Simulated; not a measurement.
Consider the following.

```
MgSe
1.0
   -0.03783     2.70833     2.70833
    2.70833    -0.03783     2.70833
    2.70833     2.70833    -0.03783
Mg Se
1 1
Cartesian
  0.00000   0.00000   0.00000
  2.68941   2.68941   2.68941
```

Calculation: r2SCAN with spin-orbit coupling, rigid bands (plane waves, PAW). Condition of this run: uniaxial stress along [111] of 2 GPa (compression positive) (the target of the relaxation). Geometry: cell and atoms relaxed with r2SCAN, then loaded as said.

Task: What conductivity effective mass do dilute holes have at 300 K, taken from the conductivity averaged over directions? (Under this stress it differs strongly between [111] and the directions across it.)

Result: 0.62 mₑ.

Task: What conductivity effective mass do dilute electrons have at 300 K, from the same average?

Result: 0.31 mₑ.

Task: And the band gap?

Result: 2.27 eV at this level; semilocal functionals usually fall short of the measured gap.

Rigid bands, one relaxation time for all states, no polarons.
